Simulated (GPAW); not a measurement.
```xyz
9
Lattice="0.0000 5.8898 5.8898 5.8898 0.0000 5.8898 5.8898 5.8898 0.0000" Properties=species:S:1:pos:R:3 pbc="T T T"
Cs     2.9449     2.9449     2.9449
Cs     8.8346     8.8346     8.8346
Sn     0.0000     0.0000     0.0000
I      8.8941     5.8898     5.8898
I      2.8854     5.8898     5.8898
I      5.8898     8.8941     5.8898
I      5.8898     2.8854     5.8898
I      5.8898     5.8898     8.8941
I      5.8898     5.8898     2.8854
```

Level of theory: PBE, GPAW PAW datasets PBE (gpaw-data 1.0.1), then spin-orbit coupling non-self-consistently (plane waves; GPAW).

The set-up and first iterations of a GPAW log for Cs₂SnI₆ (Fm-3m, 9 atoms in the cell):

```
Input parameters:
  convergence: {bands: -2}
  kpts: [3 3 3]
  maxiter: 100
  mode: {ecut: 600.0,
         name: pw}
  nbands: -30
  occupations: {fixmagmom: False,
                name: fermi-dirac,
                width: 0.02}
  symmetry: {symmorphic: False,
             tolerance: 0.0005}
  xc: PBE

species:
  Cs:
    name: Caesium
    Z: 55.0
    valence: 9
    core: 46
    charge: 0.0
    file: Cs.PBE.gz

    # Using partial waves for Cs as LCAO basis

  Sn:
    name: Tin
    Z: 50.0
    valence: 14
    core: 36
    charge: 0.0
    file: Sn.PBE.gz

    # Using partial waves for Sn as LCAO basis

  I:
    name: Iodine
    Z: 53.0
    valence: 7
    core: 46
    charge: 0.0
    file: I.PBE.gz

    # Using partial waves for I as LCAO basis

Reference energy: -1752855.620277  # eV

Spin-paired calculation

Convergence criteria:
 Maximum [total energy] change in last 3 cyles: 0.0005 eV / valence electron
   [... lines left out ...]

Number of atoms: 9
Number of atomic orbitals: 43
Number of bands in calculation: 67
Number of valence electrons: 74
Bands to converge: 65

Density initialized from atomic densities
  43 bands from LCAO basis set
  24 bands from random numbers

Atomic positions and initial magnetic moments

Positions:
   0 Cs     2.944875    2.944875    2.944875    ( 0.0000,  0.0000,  0.0000)
   1 Cs     8.834625    8.834625    8.834625    ( 0.0000,  0.0000,  0.0000)
   2 Sn     0.000000    0.000000    0.000000    ( 0.0000,  0.0000,  0.0000)
   3 I      8.894111    5.889750    5.889750    ( 0.0000,  0.0000,  0.0000)
   4 I      2.885389    5.889750    5.889750    ( 0.0000,  0.0000,  0.0000)
   5 I      5.889750    8.894111    5.889750    ( 0.0000,  0.0000,  0.0000)
   6 I      5.889750    2.885389    5.889750    ( 0.0000,  0.0000,  0.0000)
   7 I      5.889750    5.889750    8.894111    ( 0.0000,  0.0000,  0.0000)
   8 I      5.889750    5.889750    2.885389    ( 0.0000,  0.0000,  0.0000)

Unit cell:
           periodic     x           y           z      points  spacing
  1. axis:    yes    0.000000    5.889750    5.889750    48     0.1417
  2. axis:    yes    5.889750    0.000000    5.889750    48     0.1417
  3. axis:    yes    5.889750    5.889750    0.000000    48     0.1417

  Lengths:   8.329364   8.329364   8.329364
  Angles:   60.000000  60.000000  60.000000

Effective grid spacing dv^(1/3) = 0.1546
     iter     time        total  log10-change:
                         energy   eigst   dens
iter:   1 --:--:--   -23.577445   +1.87
iter:   2 --:--:--   -23.460710   +0.62  -1.31
iter:   3 --:--:--   -23.047256   -0.03  -1.34
iter:   4 --:--:--   -23.063230   -0.45  -1.58
iter:   5 --:--:--   -22.994124   -0.73  -1.76
iter:   6 --:--:--   -23.000358   -0.88  -2.01
iter:   7 --:--:--   -22.991865c  -1.17  -2.07
iter:   8 --:--:--   -22.991885c  -1.52  -2.74
iter:   9 --:--:--   -22.991557c  -1.98  -2.86
iter:  10 --:--:--   -22.991570c  -2.34  -2.99
iter:  11 --:--:--   -22.991589c  -2.36  -3.39
```

Task: Will this run converge, and how will it end?

Result: The run converged in 55 iterations. Its thresholds were met; that alone does not show that basis and mesh suffice. It ends on: Fermi level (on the code's own zero) 2.69 eV. The log goes on:

```
   [... 4 lines left out ...]
iter:  16 --:--:--   -22.991577c  -3.43  -3.46
iter:  17 --:--:--   -22.991616c  -3.21  -3.52
iter:  18 --:--:--   -22.991619c  -3.07  -3.63
iter:  19 --:--:--   -22.991595c  -3.03  -3.66
iter:  20 --:--:--   -22.991599c  -3.22  -4.23c
iter:  21 --:--:--   -22.991598c  -3.17  -4.49c
iter:  22 --:--:--   -22.991596c  -3.18  -4.58c
iter:  23 --:--:--   -22.991596c  -3.22  -4.64c
iter:  24 --:--:--   -22.991596c  -2.93  -4.75c
   [... 26 lines left out ...]
iter:  51 --:--:--   -22.991598c  -6.82  -8.00c
iter:  52 --:--:--   -22.991598c  -6.93  -8.19c
iter:  53 --:--:--   -22.991598c  -6.89  -8.29c
iter:  54 --:--:--   -22.991598c  -7.38  -8.42c
iter:  55 --:--:--   -22.991598c  -7.42c -8.64c
Converged after 55 iterations.

Dipole moment: (-0.000000, -0.000000, -0.000000) |e|*Ang

Energy contributions relative to reference atoms: (reference = -1752855.620277)

Kinetic:        +43.811931
Potential:      -40.895203
External:        +0.000000
XC:             -25.696482
Entropy (-ST):   -0.000905
Local:           -0.211392
SIC:             +0.000000
--------------------------
Free energy:    -22.992050
Extrapolated:   -22.991598

Showing only first 2 kpts
 Kpt  Band  Eigenvalues  Occupancy
  0    35      2.34610    1.97557
  0    36      2.34610    1.97557
  0    37      2.48761    0.12805
  0    38      6.34508    0.00000

  1    35      1.84369    2.00000
  1    36      2.12372    2.00000
  1    37      3.64218    0.00000
  1    38      6.45325    0.00000

Fermi level: 2.43396

Gap: 0.142 eV
Transition (v -> c):
  (s=0, k=0, n=36, [0.00, 0.00, 0.00]) -> (s=0, k=0, n=37, [0.00, 0.00, 0.00])
No difference between direct/indirect transitions
   [... lines left out ...]
  4 I     0.08476    0.00000   -0.00000
  5 I    -0.00000   -0.08476    0.00000
  6 I     0.00000    0.08476   -0.00000
  7 I    -0.00000   -0.00000   -0.08476
  8 I    -0.00000   -0.00000    0.08476

Stress tensor:
    -0.004865    -0.000000    -0.000000
    -0.000000    -0.004865     0.000000
    -0.000000     0.000000    -0.004865
Stress (GPa, Voigt): [-0.7795 -0.7795 -0.7795  0.     -0.     -0.    ]
Fermi level with spin-orbit (eV): 2.6895
Lowest level ne + 1 less highest level ne (eV): 0.0498
```

The starting cell comes from a database of computed structures (which also holds hypothetical and non-ambient phases and stackings), without a prior relaxation at this level. The run gives no clean gap (levels at the Fermi energy touch, overlap or are partly filled at this smearing), which alone does not show that the compound is a metal. The log's line on a gap gives a spacing of levels on this mesh, which the program prints for metals too.

The run was DFT PBE, plane waves, GPAW PAW datasets PBE (gpaw-data 1.0.1), then spin-orbit coupling non-self-consistently. Main settings of its input:

- mode: pw
- ecut: 600 eV
- xc: PBE
- kpts: 3 3 3
- mesh shift (steps): 0 0 0
- occupations.name: fermi-dirac
- occupations.width: 0.02 eV
- spin_orbit: non-self-consistent (soc_eigenstates)
- nbands: -30
- convergence.bands: -2
- symmetry.symmorphic: false
- symmetry.tolerance: 0.0005
